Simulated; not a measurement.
Consider the energy of one form of Li2O over another. The value is E(A) − E(B), in meV per atom.

A: Li2O (Cmc2₁), 12 atoms in the cell, strained: lattice held at the given values; this is a structure built by hand that this text hasn't matched to a measured one, k-point mesh 6×6×3 on the run's own vectors.
```xyz
12
Lattice="5.7729 0.0000 0.0000 -2.9049 4.9888 0.0000 0.0000 0.0000 9.4001" Properties=species:S:1:pos:R:3 pbc="T T T"
Li    -0.0085     3.3236     2.3953
Li     2.8765     1.6651     7.0953
Li     1.4536     2.4831     4.7367
Li     1.4144     2.5056     9.4367
Li     4.3402     2.4828     4.7497
Li    -1.4723     2.5060     0.0497
Li     2.9064    -0.0113     4.7497
Li    -0.0385     5.0000     0.0497
O      0.0077     3.3143     4.1599
O      2.8602     1.6744     8.8600
O      2.8946     1.6547     5.3307
O     -0.0266     3.3341     0.6307
```

B: Li2O (anti-fluorite, Fm-3m), 3 atoms in the cell, k-point mesh 12×12×12 on the run's own vectors.
```
Li2O
1.0
    0.00000     2.31310     2.31310
    2.31310     0.00000     2.31310
    2.31310     2.31310     0.00000
Li O
2 1
Cartesian
  3.46965   3.46965   3.46965
  1.15655   1.15655   1.15655
  0.00000   0.00000   0.00000
```

Computed with an electronic-structure code (plane waves, PAW), the program's default PAW set, cutoff 420 eV, 500 eV for r2SCAN. The structures are at rest with PBE, within the held lattices; other levels are single points on them. HSE06 runs on coarser k-point meshes, mended by the PBE difference between the two meshes. Neutral cells; Fermi-Dirac smearing of at most 0.05 eV in the solids, energies taken to zero width. The lattices are those relaxed with PBE or held as stated, so at other levels the solids can be strained, which adds to the spread. A dispersion term (D3(BJ), or D4 for r2SCAN) was computed beside these levels and is taken off wherever the name lacks it. No zero-point or thermal terms. No structure search was made; lower ones may exist. No phonons were computed, so the higher form may be unstable once its symmetry is let go.

Task: Predict the value from r2SCAN.

Result: 323 meV/atom for A less B, so Li2O (anti-fluorite, Fm-3m) (B) lies lower.

Task: List the value at the remaining levels and say how far they part.

Result: 
```csv
Functional,value (meV/atom),less r2SCAN
PBE,241,-82
HSE06,269,-54
```

The levels span 82 meV/atom, from PBE (241) to r2SCAN (323).

The program is a code for electronic structure.
